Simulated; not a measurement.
Band offset of MgTe/CdTe (001) on CdTe by the potential line-up, from a (001) superlattice of 6 double layers of MgTe and 6 of CdTe (both in the zinc blende type), in-plane lattice that of CdTe strained by +1 %; the cell holds Mg6Te12Cd6 (MgTe held in this type, which need not be the stable form). Offsets are the edge of CdTe less that of MgTe.

Levels used, each named beside its values: PBE (plane waves to 420 eV, PAW); HSE06 (plane waves to 420 eV, PAW). Geometries and values that name no level are of the first. Spin–orbit coupling is left out; with elements this heavy it can move edges by tenths of an eV. Its k-point mesh 5×5×1, Fermi–Dirac width 0.01 eV. HSE06 ran on meshes of its own (4×4×3); its edges and gaps are taken over the mesh and over extra points off it, mostly where PBE has its edges.

| quantity (eV) | MgTe | CdTe |
|---|---|---|
| valence edge over the bulk's mean potential (HSE06) | -0.921 | -0.652 |
| conduction edge over the same (HSE06) | 2.050 | 0.696 |

In the superlattice the mean electrostatic potential energy in CdTe lies +0.276 eV against that in MgTe (PBE).

Task: Work out the offsets and the type of alignment.

Result: Valence: -0.652 − (-0.921) + (+0.276) = +0.54 eV. Conduction: 0.696 − (2.050) + (+0.276) = -1.08 eV. The junction is type I (straddling).
